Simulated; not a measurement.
**GaN under a change: x(B) = 0.667, 12 atoms, P3m1**

Consider GaN in the wurtzite structure (space group P6_3mc, No. 186; a = 3.183 Å, c = 5.184 Å).

The other end (x = 1) is BN in the wurtzite structure (space group P6_3mc, No. 186): 5.90 Å³/atom, gap 5.75 eV.

Modification: a fraction x = 0.667 of the Ga sites is given to B, ordered in a cell of 12 atoms (starting symmetry P3m1) and fully relaxed.

Level of theory: r2SCAN, PAW, 500 eV (scalar-relativistic without spin-orbit coupling). k-mesh 14×14×3 (Γ-centred); smearing 0.05 eV (Fermi–Dirac), for the changed cell.

The volume per atom falls by 3.73 Å³ to 7.64 Å³ and the density drops by 1.28 g/cm³ (6.11 g/cm³ → 4.83 g/cm³). The band gap increases by 1.24 eV (2.35 eV → 3.59 eV) and the gap character (in this cell's own zone, which can be folded) stays direct at Γ. The valence-band top at Γ (three highest levels, from the VBM) becomes 0.00, 0.00, -0.37 eV (base: 0.00, 0.00, -0.04 eV) and the mixing energy comes out as +0.399 eV/atom. The deviation of the volume from the linear (Vegard-type) interpolation amounts to -1.0 % and the bowing parameter b of this ordering, from Eg = [1−x] Eg[0] + x Eg[1] − b x [1−x], amounts to 4.6 eV. The mean first-shell distances is Ga–N 1.849 Å (end compound 1.946 Å), B–N 1.644 Å (end compound 1.561 Å).

Final structure:

```yaml
crystal:
  lattice:
    - [2.76502, 0.00000, 0.00000]
    - [-1.38251, 2.39458, 0.00000]
    - [0.00000, 0.00000, 13.84880]
  atoms:
    - { symbol: B, position: [0.33333, 0.66667, 0.00371] }
    - { symbol: Ga, position: [0.33333, 0.66667, 0.67566] }
    - { symbol: Ga, position: [0.33333, 0.66667, 0.32616] }
    - { symbol: B, position: [0.66667, 0.33333, 0.85283] }
    - { symbol: B, position: [0.66667, 0.33333, 0.50326] }
    - { symbol: B, position: [0.66667, 0.33333, 0.15414] }
    - { symbol: N, position: [0.33333, 0.66667, 0.81482] }
    - { symbol: N, position: [0.33333, 0.66667, 0.46526] }
    - { symbol: N, position: [0.33333, 0.66667, 0.11476] }
    - { symbol: N, position: [0.66667, 0.33333, 0.96432] }
    - { symbol: N, position: [0.66667, 0.33333, 0.61207] }
    - { symbol: N, position: [0.66667, 0.33333, 0.26261] }
```

Each cell is one ordered arrangement of few atoms, which overstates ordering effects compared with a random alloy. Stability against distortions was not tested. k-point labels follow each cell's own Brillouin zone.
